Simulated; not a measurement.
Cell and atoms of hydrogenated liquid or glassy (it is in mid-quench) carbon (C60H16): The frame is taken from the quench, at a set temperature of 1575 K (mean kinetic temperature of the ramp that ends there 1743 K), run with the CHGNet potential and a short-range wall. The volume is set by the preparation, not predicted. It is a model cell: composition and starting density were chosen by hand, and all elements were melted together. Levels lie close to the Fermi energy in this frame, and no moments were tried. The stretch lasted under a few ps.

```yaml
crystal:
  lattice:
    - [8.36234, 0.00000, 0.00000]
    - [0.00000, 8.36234, 0.00000]
    - [0.00000, 0.00000, 8.36234]
  atoms:
    - { symbol: C, position: [0.92229, 0.03312, 0.23676] }
    - { symbol: C, position: [0.90509, 0.72323, 0.19061] }
    - { symbol: C, position: [0.05459, 0.96251, 0.17536] }
    - { symbol: C, position: [0.27318, 0.44130, 0.94593] }
    - { symbol: C, position: [0.05617, 0.78992, 0.16059] }
    - { symbol: C, position: [0.78905, 0.95793, 0.31809] }
    - { symbol: C, position: [0.26155, 0.58098, 0.31043] }
    - { symbol: C, position: [0.71940, 0.99642, 0.49182] }
    - { symbol: C, position: [0.69275, 0.41053, 0.56347] }
    - { symbol: C, position: [0.08614, 0.49981, 0.52776] }
    - { symbol: C, position: [0.69929, 0.05625, 0.92553] }
    - { symbol: C, position: [0.09519, 0.77717, 0.85575] }
    - { symbol: C, position: [0.75313, 0.21522, 0.97447] }
    - { symbol: C, position: [0.40640, 0.01114, 0.87239] }
    - { symbol: C, position: [0.83478, 0.28925, 0.09068] }
    - { symbol: C, position: [0.15792, 0.20273, 0.59170] }
    - { symbol: C, position: [0.72204, 0.97905, 0.77677] }
    - { symbol: C, position: [0.56840, 0.40985, 0.42987] }
    - { symbol: C, position: [0.43662, 0.25941, 0.10484] }
    - { symbol: C, position: [0.97634, 0.97716, 0.67621] }
    - { symbol: C, position: [0.98217, 0.47037, 0.28388] }
    - { symbol: C, position: [0.22291, 0.25913, 0.73031] }
    - { symbol: C, position: [0.25362, 0.11112, 0.86362] }
    - { symbol: C, position: [0.74955, 0.45170, 0.88699] }
    - { symbol: C, position: [0.16719, 0.53740, 0.68495] }
    - { symbol: C, position: [0.80859, 0.83676, 0.86265] }
    - { symbol: C, position: [0.82036, 0.44120, 0.05874] }
    - { symbol: C, position: [0.09570, 0.55028, 0.36812] }
    - { symbol: C, position: [0.19047, 0.03206, 0.13693] }
    - { symbol: C, position: [0.75746, 0.80124, 0.24859] }
    - { symbol: C, position: [0.95956, 0.84219, 0.77773] }
    - { symbol: C, position: [0.34918, 0.95181, 0.37847] }
    - { symbol: C, position: [0.64220, 0.57208, 0.83640] }
    - { symbol: C, position: [0.54534, 0.59176, 0.20623] }
    - { symbol: C, position: [0.12585, 0.70657, 0.03587] }
    - { symbol: C, position: [0.22126, 0.92666, 0.52613] }
    - { symbol: C, position: [0.29290, 0.29264, 0.02020] }
    - { symbol: C, position: [0.91199, 0.21097, 0.22450] }
    - { symbol: C, position: [0.71657, 0.30517, 0.82422] }
    - { symbol: C, position: [0.48542, 0.10813, 0.14540] }
    - { symbol: C, position: [0.60174, 0.85359, 0.71911] }
    - { symbol: C, position: [0.62652, 0.51668, 0.31485] }
    - { symbol: C, position: [0.82651, 0.03558, 0.62922] }
    - { symbol: C, position: [0.61231, 0.75618, 0.15505] }
    - { symbol: C, position: [0.34303, 0.01676, 0.21996] }
    - { symbol: C, position: [0.52372, 0.02589, 0.99129] }
    - { symbol: C, position: [0.89712, 0.54872, 0.16891] }
    - { symbol: C, position: [0.19789, 0.70768, 0.73541] }
    - { symbol: C, position: [0.21029, 0.13635, 0.01249] }
    - { symbol: C, position: [0.11775, 0.03135, 0.59294] }
    - { symbol: C, position: [0.43339, 0.90458, 0.74058] }
    - { symbol: C, position: [0.21486, 0.41611, 0.79723] }
    - { symbol: C, position: [0.23686, 0.57351, 0.04425] }
    - { symbol: C, position: [0.67848, 0.72549, 0.79549] }
    - { symbol: C, position: [0.97937, 0.30357, 0.34127] }
    - { symbol: C, position: [0.64335, 0.29173, 0.67064] }
    - { symbol: C, position: [0.02268, 0.32060, 0.51984] }
    - { symbol: C, position: [0.65292, 0.81086, 0.53890] }
    - { symbol: C, position: [0.30982, 0.79096, 0.66415] }
    - { symbol: C, position: [0.37216, 0.54708, 0.18600] }
    - { symbol: H, position: [0.82020, 0.44655, 0.49690] }
    - { symbol: H, position: [0.36868, 0.71864, 0.58049] }
    - { symbol: H, position: [0.73015, 0.58206, 0.37536] }
    - { symbol: H, position: [0.57667, 0.74513, 0.47525] }
    - { symbol: H, position: [0.44569, 0.31352, 0.23311] }
    - { symbol: H, position: [0.52158, 0.49614, 0.80480] }
    - { symbol: H, position: [0.64572, 0.08939, 0.49244] }
    - { symbol: H, position: [0.50784, 0.26206, 0.66913] }
    - { symbol: H, position: [0.31469, 0.68349, 0.38052] }
    - { symbol: H, position: [0.77549, 0.74956, 0.50212] }
    - { symbol: H, position: [0.46580, 0.96006, 0.44249] }
    - { symbol: H, position: [0.15201, 0.84010, 0.48699] }
    - { symbol: H, position: [0.89817, 0.30779, 0.57587] }
    - { symbol: H, position: [0.55245, 0.11100, 0.25230] }
    - { symbol: H, position: [0.45763, 0.33295, 0.41392] }
    - { symbol: H, position: [0.62565, 0.77829, 0.02283] }
```

All values below come from PBE, scalar-relativistic without spin-orbit coupling (plane waves to 420 eV, PAW). Sampling: one k-point at (1/4, 1/4, 1/4); Fermi-Dirac width 0.1 eV; no spin polarisation. One k-point is coarse where levels lie close to the Fermi energy, as here: forces can move by some tenths of an eV/Å on a denser mesh.

Q: What static pressure (without the ions' kinetic part) does the frame have on this sampling and cutoff?

A: 8.81 GPa

Q: Predict the force on each atom.

A: 
```tsv
atom	Fx	Fy	Fz
C1	-2.61	1.98	1.64
C2	-1.95	-0.52	-0.22
C3	-2.90	-5.14	0.51
C4	-3.19	1.08	-0.43
C5	-2.98	2.03	2.33
C6	1.08	-0.76	-0.30
C7	1.59	2.43	1.72
C8	2.81	-4.06	-3.42
C9	-2.65	-2.59	-4.28
C10	2.06	-1.79	3.55
C11	-3.56	-0.51	2.54
C12	0.48	-3.54	2.52
C13	-1.73	-5.99	-6.24
C14	-1.41	-1.91	-3.79
C15	1.15	-4.76	2.96
C16	-3.23	1.86	1.13
C17	0.61	-0.38	-2.84
C18	2.79	0.61	0.35
C19	-2.21	4.54	2.49
C20	0.05	0.43	-2.83
C21	-0.77	-2.39	-0.43
C22	0.23	-3.14	1.50
C23	2.68	1.14	-3.71
C24	0.29	2.53	2.79
C25	-0.90	1.09	-1.61
C26	0.23	-0.42	-2.31
C27	0.80	6.40	-2.12
C28	4.68	1.27	1.76
C29	6.77	2.46	0.08
C30	2.31	0.75	-2.11
C31	1.75	1.04	4.55
C32	0.13	1.79	2.04
C33	-2.17	-0.28	-1.77
C34	-3.86	5.69	-4.72
C35	3.17	-1.24	-5.83
C36	3.38	1.10	-3.69
C37	3.14	-1.87	2.50
C38	0.01	-0.97	1.35
C39	1.93	-0.50	3.28
C40	-1.54	-5.66	-0.27
C41	-1.55	1.10	-3.02
C42	1.12	-1.33	5.90
C43	-1.62	-0.95	2.71
C44	-0.27	-3.78	1.43
C45	-2.74	-1.19	2.78
C46	3.72	1.16	0.07
C47	-0.80	-0.78	-2.47
C48	-2.15	-3.22	2.32
C49	-3.01	3.92	0.83
C50	-0.16	1.93	0.17
C51	-0.50	-1.46	1.30
C52	-1.44	0.62	-4.29
C53	2.88	0.40	0.71
C54	1.23	-1.66	4.85
C55	-0.67	3.19	-1.04
C56	-0.18	1.02	1.74
C57	1.51	-0.85	-0.98
C58	4.85	4.94	2.47
C59	4.32	4.27	-1.11
C60	-4.44	2.66	0.04
H61	-3.10	0.04	2.48
H62	1.06	-0.72	-1.13
H63	-1.06	-0.71	-1.58
H64	-3.20	-1.46	-2.20
H65	-0.07	0.66	-2.47
H66	1.84	2.74	0.17
H67	-3.61	2.80	-0.37
H68	1.82	-0.27	-0.30
H69	-0.01	-1.07	0.55
H70	-1.62	0.50	1.99
H71	-0.66	-0.07	-1.07
H72	-2.72	-4.02	-1.81
H73	1.99	-0.88	0.34
H74	2.33	-0.29	0.10
H75	1.02	0.81	0.94
H76	-0.57	0.18	1.29
```
(forces in eV/Å)
